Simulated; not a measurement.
The parent structure is GaN in the wurtzite structure (space group P6_3mc, No. 186).

```yaml
crystal:
  lattice:
    - [3.21861, 0.00000, 0.00000]
    - [-1.60931, 2.78740, 0.00000]
    - [0.00000, 0.00000, 5.24355]
  atoms:
    - { symbol: Ga, position: [0.66667, 0.33333, 0.00096] }
    - { symbol: Ga, position: [0.33333, 0.66667, 0.50096] }
    - { symbol: N, position: [0.66667, 0.33333, 0.62424] }
    - { symbol: N, position: [0.33333, 0.66667, 0.12424] }
```

Cartesian axes are those of the cell as printed.

The values are results of PBE (plane waves to 420 eV, PAW, scalar-relativistic without spin-orbit coupling), earlier PAW set, not measurements.

Strains are applied to the cell and any free atomic positions relax.

One change was made to it. Results:

The band gap shrinks by 0.03 eV, from 1.71 eV to 1.68 eV; the valence-band top at Γ (three highest levels, from the VBM) changes from 0.00, 0.00, -0.04 eV to 0.00, -0.03, -0.10 eV; the energy grows by 1.0 meV/atom; the gap character stays direct at Γ.

Which change produced these results?
(A) tensor shear ε_yz = −2.01 %
(B) isotropic strain +5.67 %
(C) tensor shear ε_yz = −0.86 %

C, tensor shear ε_yz = −0.86 %. For comparison, the band gap in the other runs: isotropic strain +5.67 % gives 0.63 eV; tensor shear ε_yz = −2.01 % gives 1.61 eV.

No phonon test of stability was made. Labels are those of the standard path for the cell's own space group.

The program is a code for electronic structure.
